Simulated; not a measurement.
# P6_3/mmc Zr2BS, response to strain

Take Zr$_{2}$BS (space group P6_3/mmc, No. 194; a = 3.481 Å, c = 12.185 Å; the known MAX phase boride, usually written Zr$_{2}$SB) as the base. Axes: x lies along a and z along c of the hexagonal cell.

Strains are applied to the cell and any free atomic positions relax; under biaxial strain the out-of-plane vector relaxes too.

Level of theory: PBEsol, PAW, 420 eV (no spin-orbit coupling).

Notes on the quantities. energy relative to the base: free energy F.

```json
[
 {"variant": "base", "energy relative to the base": "0 meV/atom", "shortest interatomic distance": "2.393 Å"},
 {"variant": "biaxial strain −1.10 %, plane normal [001], relaxed out of plane", "energy relative to the base": "–", "shortest interatomic distance": "2.380 Å"},
 {"variant": "isotropic strain +1.95 %", "energy relative to the base": "+25 meV/atom", "shortest interatomic distance": "2.431 Å"},
 {"variant": "uniaxial strain ε_xx = +3.25 %", "energy relative to the base": "…", "shortest interatomic distance": "…"},
 {"variant": "tensor shear ε_yz = −1.04 %", "energy relative to the base": "+2.8 meV/atom", "shortest interatomic distance": "2.379 Å"}
]
```

Task: What belongs in the blanks?

Result: 
- uniaxial strain ε_xx = +3.25 %, energy relative to the base: +14 meV/atom
- uniaxial strain ε_xx = +3.25 %, shortest interatomic distance: 2.401 Å

Without a gap, meshes like the base's 15×15×4 leave anisotropic stresses uncertain by several tenths of a GPa, and small strain energies with them. Stability against distortions was not tested. The final runs are not spin-polarised.
